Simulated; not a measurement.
System: V-vacancy pair (V on one host Ru site, one Ru site vacant) in hcp Ru (neutral cell). The step: direct exchange of V with the vacancy (V-vacancy distance between ideal sites 2.72 Å throughout); the atom moves 2.75 Å along (-1.01, 0.00, 0.00) of the unit cell; the moving atom starts with neighbours 2 Ru at 2.64, 2 Ru at 2.66, 2 Ru at 2.67, Ru at 2.69, 2 Ru at 2.71, Ru at 2.73, Ru at 2.76 Å and ends with 2 Ru at 2.64, 2 Ru at 2.66, 2 Ru at 2.67, Ru at 2.69, 2 Ru at 2.71, Ru at 2.73, Ru at 2.76 Å. A PBE band (plane-wave PAW, a 2×2×2 k-point mesh shifted by half a step along c, 36 host sites, 22 SCF runs with any check of the saddle's order, static, no finite-size correction) gives a forward barrier of 1.58 eV. The saddle point's order was not checked, and it lies on a symmetry element of the cell, where a band can be held. Forms of the defect that were not tried may lie lower.

Single points at the band's start and saddle point can refine it. Rough cost of one point, in units of the band's mean SCF on the same machine:

| Level | Cost of one point |
|---|---|
| PBE, a 4×4×4 k-point mesh shifted by half a step along c | about 4 |
| r2SCAN at 500 eV, a 2×2×2 k-point mesh shifted by half a step along c | about 3 |

Question: Which of these move the barrier by more than 0.1 eV, and how far does each move it?

Answer: PBE, a 4×4×4 k-point mesh shifted by half a step along c: -0.12 eV; r2SCAN at 500 eV, a 2×2×2 k-point mesh shifted by half a step along c: 0.00 eV. Each functional is compared with PBE at the same k-points.

The program is a code for electronic structure.
